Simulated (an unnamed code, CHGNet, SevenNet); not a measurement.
**How the lattice parameter a of HgI2 (P4₂/nmc, No. 137; 24-atom cell of the orange form, not the red form, which has the same space group and a smaller cell; start mp-568742) moves with the method**

No measured value is used here.

```csv
level (code),value (Å)
CHGNet 0.3.0 (CHGNet),9.216
CHGNet-r²SCAN (CHGNet),8.741
SevenNet-0 (SevenNet),9.132
LDA (unnamed code),?
PBE (unnamed code),9.141
PBEsol (unnamed code),8.842
PBE-D3(BJ) (unnamed code),8.846
PBE-D4 (unnamed code),?
r²SCAN (unnamed code),8.996
r²SCAN-D4 (unnamed code),?
r²SCAN+rVV10 (unnamed code),8.837
```

Question: Fill in the missing entries.

Answer: 
- LDA (unnamed code), value (Å): 8.658
- PBE-D4 (unnamed code), value (Å): 8.828
- r²SCAN-D4 (unnamed code), value (Å): 8.913

Density-functional levels without +SOC have no spin–orbit coupling. CHGNet 0.3.0, CHGNet-r²SCAN, SevenNet-0, LDA, PBE, PBEsol, PBE-D3(BJ), PBE-D4, r²SCAN, r²SCAN-D4, r²SCAN+rVV10: the relaxation could not lower the start's symmetry, so the cell can be a saddle point above a distorted one. The unnamed code's density-functional and Hartree–Fock values are scalar-relativistic unless marked +SOC, with PAW data made under PBE.

Machine-learned potentials (CHGNet 0.3.0, CHGNet-r²SCAN, SevenNet-0) are trained on DFT data, which may include these solids.

A start named mp-… is a Materials Project structure, which can be a computed phase never made.
